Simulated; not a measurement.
The reference is Ir in the fcc (Cu type) structure (space group Fm-3m, No. 225; a = 3.871 Å; relaxed with 0.1 eV smearing). Axes: x, y, z lie along the cube axes.

(Cell as relaxed with PBE.)

Levels (PAW, earlier PAW set): PBE (420 eV, scalar-relativistic without spin-orbit coupling); r2SCAN (500 eV, no spin-orbit coupling).

Each level relaxes its own structure.

```json
[
 {"base": "volume per atom", "PBE": "14.50 Å³", "r2SCAN": "14.22 Å³"},
 {"base": "lattice parameter a", "PBE": "3.871 Å", "r2SCAN": "3.846 Å"},
 {"base": "band gap", "PBE": "zero", "r2SCAN": "zero"}
]
```

The change: biaxial strain +0.65 %, plane normal [111], relaxed out of plane (Cartesian); in-plane vectors clamped, the third vector and the atoms free.

```tsv
quantity	PBE	r2SCAN
mean in-plane stress (compression positive)	-4.8 GPa	?
shortest interatomic distance	2.737 Å	?
```

**Question.** Predict the r2SCAN column.

**Answer.** 
- mean in-plane stress (compression positive), r2SCAN: -5.2 GPa
- shortest interatomic distance, r2SCAN: 2.719 Å

PBE's in-plane stress lies 0.4 GPa above r2SCAN's; PBE's shortest interatomic distance lies 0.018 Å above r2SCAN's (0.7 %). Neither level is exact; r2SCAN is the comparison here, not a measurement.

Whether these cells are dynamically stable was not tested. All final runs are without spin polarisation.
